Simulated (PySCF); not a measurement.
PySCF 2.14.0, PBE/def2-svp, df: Zr(NH)(F)(Cp) ([NH]=[Zr+][F].c1cc[cH-]c1), 14 atoms. The geometry is a generated start, not checked to be a minimum at this level.

- task = energy
- method = pbe
- basis = def2-svp
- two-electron scheme = density fitting
- mol.max_memory = 3000 MB
- mf.max_cycle = 100
- mf.init_guess = minao (default)
- mf.DIIS = CDIIS (default)
- mf.diis_space = 8 (default)
- mf.conv_tol = 1e-09 (default)
- mf.grids.level = 3 (default)
- effective core potentials = those of the basis set, past Kr
- basis functions = 159
- grid points = 179992

```xyz
14

Zr    -1.2676     0.2625     0.1901
N     -2.6562    -0.2658    -0.9256
H     -3.6319    -0.2585    -1.2433
F     -1.7822     1.3709     1.6288
C      1.0832     1.0798    -0.0915
C      0.7777     0.1620    -1.1353
C      0.5974    -1.1192    -0.5457
C      0.7732    -0.9805     0.8603
C      1.1036     0.3679     1.1250
H      1.4052     2.1087    -0.2309
H      0.8594     0.3575    -2.1997
H      0.4947    -2.0532    -1.0891
H      0.8565    -1.8024     1.5664
H      1.3870     0.7705     2.0904
```

Charge 0 and multiplicity 1 are set for this test and not shown to be the ground state.

One run each on 2 threads, 1 BLAS thread. Values of level_shift (Hartree) tried: 0 (default), 0.1, 0.3, 1.

Task: How does the count of Fock builds change with level_shift (Hartree), and where is it least?

Result: Fewest Fock builds, within one of each other: 0 (default) with 18, 0.1 with 17. The count rises to 25 at 0.3. The run ends without SCF convergence in 100 cycles at 1.

```
level_shift (Hartree)  Fock builds             end
---------------------  -----------  --------------
0 (default)                     18   same solution
0.1                             17   same solution
0.3                             25   same solution
1                              101  no convergence
```
